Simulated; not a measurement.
Starting structure for Au on the 1x1 (110) surface of zinc-blende InP (cut with top plane In + P), one in a 2x1 cell, started at the site 'hollow In-In-P-P'.

Host crystal: zinc-blende InP, with a band gap (PBE, scalar-relativistic without spin-orbit coupling).

```
CELL_PARAMETERS angstrom
      8.42871     0.00000     0.00000
      0.00000     5.96000     0.00000
      0.00000     0.00000    27.50000
ATOMIC_POSITIONS crystal
  In 0.25000 0.55028 0.36260
  In 0.75000 0.55028 0.36260
  P  0.00000 0.76054 0.33871
  P  0.50000 0.76054 0.33871
  In 0.00000 0.97719 0.42064
  In 0.50000 0.97719 0.42064
  P  0.25000 0.22817 0.42353
  P  0.75000 0.22817 0.42353
  In 0.25000 0.48180 0.50000
  In 0.75000 0.48180 0.50000
  P  0.00000 0.73588 0.50000
  P  0.50000 0.73588 0.50000
  In 0.00000 0.97718 0.57935
  In 0.50000 0.97718 0.57935
  P  0.25000 0.22815 0.57648
  P  0.75000 0.22815 0.57648
  In 0.25000 0.55027 0.63740
  In 0.75000 0.55027 0.63740
  P  0.00000 0.76053 0.66129
  P  0.50000 0.76053 0.66129
  Au 0.50000 0.23454 0.68965
```

Method: PBE (plane waves to 420 eV, PAW).

Set-up: 21 atoms, 8.9 Å thick at the start under the adsorbate (thin: gaps and levels are the slab's own); mesh 3x4x1; 0.01 eV smearing; dipole correction on; 8 atoms held, the rest relaxed; symmetry of the start imposed; spin-polarised, no spin-orbit, no U, no dispersion correction. Held atoms (counted from 1): 1, 2, 3, 4, 5, 6, 7, 8.

Q: Which atoms move most when this structure relaxes, how far, and what energy is gained?

A: the energy falls by 0.51 eV. The run ends with a moment of 0.5 μB a cell, which hangs on the coarse k-mesh (an odd electron in part-filled bands) and isn't a converged value. At the end it is bonded to 3 In + P. In PBE it is, or lies within 0.03 eV of, the lowest of the starts that converged. Moves over a fifth of the largest (Å, atoms counted from 1):

```csv
atom,Δx,Δy,Δz
Au21,0.00,-0.18,-0.33
In17,0.06,-0.13,0.24
In18,-0.06,-0.13,0.24
P20,0.00,0.22,0.03
In14,0.00,0.03,-0.13
P19,0.00,-0.10,0.09
In13,0.00,-0.06,0.09
```

Path of the relaxation:

| step | E − E_final (eV) |
|---|---|
| 1 | 0.510 |
| 2 | 0.165 |
| 3 | 0.022 |
| 4 | 0.005 |
| 5 | 0.001 |
| 6 | 0.000 |
| 7 | 0.000 |
